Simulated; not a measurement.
The starting structures come from a database of crystals and need not be the phases stable at ambient conditions.

 Where the default PAW files enter, the runs use the earlier of the program's two default sets.

Input:

```
MgTe
1.0
    4.59020     0.00000     0.00000
   -2.29510     3.97523     0.00000
    0.00000     0.00000     7.43781
Mg Te
2 2
Direct
  0.33333   0.66667   0.99599
  0.66667   0.33333   0.49599
  0.33333   0.66667   0.37401
  0.66667   0.33333   0.87401
```

Space group of this cell: P6_3mc, wurtzite. The cell is taken as given; by PBEsol its mean pressure is -0.6 GPa.

Method: PBEsol (plane waves, PAW).

The current runs along the normal of the first two printed vectors; no spin-orbit coupling. Scaled by the factor s: all lengths (ions clamped). Meshes 12×12×4 and 12×12 across the current in all rows.

| s | mean pressure (GPa) | slowest mid-gap decay constant κ (1/Å) |
|---|---|---|
| 0.98 | 1.8 | 0.157 |
| 1.00 | -0.6 | 0.148 |
| 1.02 | -2.3 | ? |

### Question
Take the slope of the slowest mid-gap decay constant κ against ln s from the two given rows, extrapolate to s = 1.02, and say what the run there gives.

### Answer
Slope = (0.157 − 0.148) / ln 0.98 = -0.445 1/Å. The line gives 0.148 + (-0.445) × ln 1.02 = 0.139 1/Å. The run gives 0.138 1/Å, which agrees with the line within the rounding of the table's values.
